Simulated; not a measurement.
Worked example: zone-centre phonon calculation of Zn2SeS (P1, 4 atoms in the cell).

Computed with LDA (PW92), PAW files made with PBE (plane waves).

```yaml
crystal:
  lattice:
    - [3.90929, 0.00000, 0.00000]
    - [0.00000, 3.90929, 0.00000]
    - [0.00000, 0.00000, 5.52212]
  atoms:
    - { symbol: Zn, position: [0.51062, 0.98869, 0.75631] }
    - { symbol: Zn, position: [0.99391, 0.50904, 0.23499] }
    - { symbol: Se, position: [0.00009, 0.99796, 0.50170] }
    - { symbol: S, position: [0.49538, 0.50431, 0.00701] }
```

Reference input (self-consistent single point, DFT, PBEsol, plane waves, PAW files made with PBE): kpoints.mp_grid.grid = 5 5 4; hamiltonian.xc = pbesol; hamiltonian.pseudopotentials = {kind: paw} (an earlier, softer set of the program's PAW files); scf.occupations.method = fixed. This run's input differs from it in these lines:

Input:
```diff
@@ -14,3 +14,3 @@
 hamiltonian:
-  xc: pbesol
+  xc: lda
   pseudopotentials: { paw: { folder: ./paw }, kind: paw }
@@ -18,6 +18,6 @@
   occupations: { method: fixed }
-output:
-  forces: true
-  eigenvalues: true
-  stress: true
+phonons:
+  method: dfpt
+  dielectric: true
+  rigid_motions: translations
```

Output (repeated stretches shortened):

```
SCF iter   1: F=—  HF=-12748.734984 eV  |F-HF|=—  |Δ(HF+E_count)|=         —  Δρ=5.28e-2  dr2=1.68e0  ethr=3.10e-3  ⟨swp⟩=5.0  Hψ=6166  notcnv=0  defer=149
all-band conjugate gradients solve this SCF's bands
preconditioner: auto → Resta (q_TF=auto, 2.466 Å⁻¹)
SCF iter   2: F=—  HF=-12748.269238 eV  |F-HF|=—  |Δ(HF+E_count)|=   4.66e-1  Δρ=1.70e-2  dr2=1.98e-1  ethr=3.10e-3  ⟨swp⟩=2.3  Hψ=2850  notcnv=0  defer=78
   [... lines left out ...]
SCF iter  11: F=—  HF=-12748.169058 eV  |F-HF|=—  |Δ(HF+E_count)|=   3.26e-8  Δρ=1.32e-6  dr2=1.81e-9  ethr=1.00e-10  ⟨swp⟩=2.0  Hψ=2551  notcnv=0  defer=51
SCF iter  12: F=—  HF=-12748.169058 eV  |F-HF|=—  |Δ(HF+E_count)|=   1.41e-9  Δρ=2.14e-6  dr2=2.16e-9  ethr=3.94e-12  ⟨swp⟩=2.1  Hψ=2278  notcnv=0  defer=51
SCF iter  13: F=—  HF=-12748.169058 eV  |F-HF|=—  |Δ(HF+E_count)|=  7.93e-10  Δρ=6.84e-7  dr2=3.04e-10  ethr=3.94e-12  ⟨swp⟩=2.0  Hψ=2193  notcnv=0  defer=51
SCF iter  14: F=-12748.169058 eV  HF=-12748.169058 eV  |F-HF|=9.09e-12  |Δ(HF+E_count)|=  4.73e-11  Δρ=1.68e-7  dr2=2.59e-11  ethr=1.00e-12  ⟨swp⟩=13.9  Hψ=10335  notcnv=0
SCF 1 converged in 14 iterations: F = -12748.169058 eV  dr2 = 2.59e-11
DFPT response loops at Γ: preconditioner auto → Resta (q_TF=auto, 2.466 Å⁻¹)  ε∞=6.7 (no band partly filled) …
── the response to a field inside a basis, on 10×10×8 k-points: an SCF that follows is theirs, and a resumed run solves both again ──
── the response to a field inside a basis, on 10×10×8 k-points: an SCF that follows is theirs, and a resumed run solves both again ──
── the response to a field inside a basis, on 8×8×6 k-points: an SCF that follows is theirs, and a resumed run solves both again ──
Crystal: 4 atoms, lattice volume = 84.392 Å³
   [... lines left out ...]
WARN: field response: inside a basis, on 8×8×6 points, memory doesn't hold the 10×10×8 that were asked …
WARN: field response: ε∞ stands inside a basis, on 8×8×6 points …
Free energy (F): -12748.169058 eV
Fermi energy:    6.044506 eV
   [... lines left out ...]
         75.19      1             0.0287
         88.93      1             0.0058
        192.23      1             2.8429
   [... 6 lines left out ...]
  optical modes at Γ + LO–TO along q̂ = [0.0000, 0.0000, 1.0000]:
      ω (cm⁻¹)  modes    IR ((D/Å)²/amu)
         75.22      1             0.0299
         88.97      1             0.0042
        184.48      1             2.4712
   [... 6 lines left out ...]
```

The ground state converged in 14 iterations; with a second SCF for the field response, the run took 20 in all.

Summary of the result:
* **Free energy E − TS (on the zero of these files)**: -12748.1691 eV
* **Top of the valence band (on the code's own zero)**: 6.04 eV
* **Gap on the k-point mesh**: 1.34 eV
* **Zone-centre frequencies (cm⁻¹; negative means imaginary)**: 0, 0, 0, 75, 89, 184, 193, 213, 228, 237, 281, 292
* **ε∞ on the field response's own 8×8×6 k-points, which do not fully settle it (xx, yy, zz)**: 6.92, 6.90, 6.88
* **Born charges, also from the 8×8×6 k-points (mean of the diagonal, e)**: Zn 2.02, Zn 2.01, Se -1.87, S -2.15

The starting cell comes from a database of computed structures (which also holds hypothetical and non-ambient phases and stackings), without a prior relaxation at this level. Its atoms were displaced at random from the sites of space group no. 115, so forces act on them and the frequencies aren't those of the relaxed crystal. The frequencies listed for the zone centre hold no LO-TO term.

Cost on one core of a shared machine: roughly 9 min.
